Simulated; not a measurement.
**Worked sum: energy of Si with ordered vacancies over perfect diamond Si**

Subject: the energy of diamond Si with one atom in eight missing over perfect diamond Si. The value is E(A) − E(B), in meV per atom.

A: Si (P-43m), 7 atoms in the cell; this is a hypothetical structure built by hand, the 8-atom cubic cell of diamond Si with one atom taken out and then relaxed. The vacancy repeats in every cell, so this is a dense array of defects and not a known polymorph.
```xyz
7
Lattice="5.2903 0.0000 0.0000 0.0000 5.2903 0.0000 0.0000 0.0000 5.2903" Properties=species:S:1:pos:R:3 pbc="T T T"
Si     1.2444     1.2444     1.2444
Si     0.0000     2.6452     2.6452
Si     1.2444     4.0459     4.0459
Si     2.6452     0.0000     2.6452
Si     4.0459     1.2444     4.0459
Si     2.6452     2.6452     0.0000
Si     4.0459     4.0459     1.2444
```

B: Si (diamond, Fd-3m), 2 atoms in the cell. Conventional cell: a = b = c = 5.4697 Å, α = β = γ = 90.00°.

Method: PAW, neutral cells at 0 K with nuclei at rest, on structures from PBE. The program runs with its PAW set soft_1. Other levels take these structures. The lattices are those relaxed with PBE, so at other levels the solids can be strained, which adds to the spread. A dispersion term (D3(BJ), or D4 for r2SCAN) was computed beside these levels and is taken off wherever the name lacks it. No phonons were computed, so the higher form may be unstable once its symmetry is let go.

Total energies of the cells in eV, at zero smearing width. They compare only within one column; the weights balance every element.

```tsv
cell	atoms	weight	r2SCAN	RPBE
A: Si (P-43m)	7	+1	-4470.22101	-4469.41718
B: Si (diamond)	2	−7/2	-1278.12992	-1277.80685
```

r2SCAN: (-4470.22101) − 7/2 × (-1278.12992) = 3.234 eV; dividing by 7 atoms gives 462 meV/atom.

RPBE: (-4469.41718) − 7/2 × (-1277.80685) = 2.907 eV; dividing by 7 atoms gives 415 meV/atom.

What follows from the r2SCAN value: Against the thermal energy at 300 K, k_BT = 25.9 meV, the difference of 462.0 meV per atom is 18 k_BT. To turn the order at 1000 K, where k_BT = 86.2 meV, the higher one would need 5.4 k_B per atom more entropy.
